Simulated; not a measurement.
# Pressure series in RbCl

The parent structure is RbCl in the rock salt structure (space group Fm-3m, No. 225; a = 6.614 Å).

Cell and atoms are relaxed at each pressure.

The values are results of DFT with r2SCAN, PAW potentials and a 500 eV plane-wave cutoff, no spin-orbit coupling, not measurements.

Candidates:
(a) pressure 3 GPa
(b) pressure 30 GPa
(c) pressure 15 GPa
(d) pressure 50 GPa
(e) pressure 75 GPa

Before the change:

- Band gap: 5.55 eV

### Question
Order them by band gap, highest first.

### Answer
(c) pressure 15 GPa (6.03 eV), (a) pressure 3 GPa (6.00 eV), (b) pressure 30 GPa (5.29 eV), (d) pressure 50 GPa (4.33 eV), (e) pressure 75 GPa (3.29 eV)

Load acts through the strain it causes; cell and atoms are relaxed under it. Whether these cells are dynamically stable was not tested. Competing high-pressure phases were not computed.
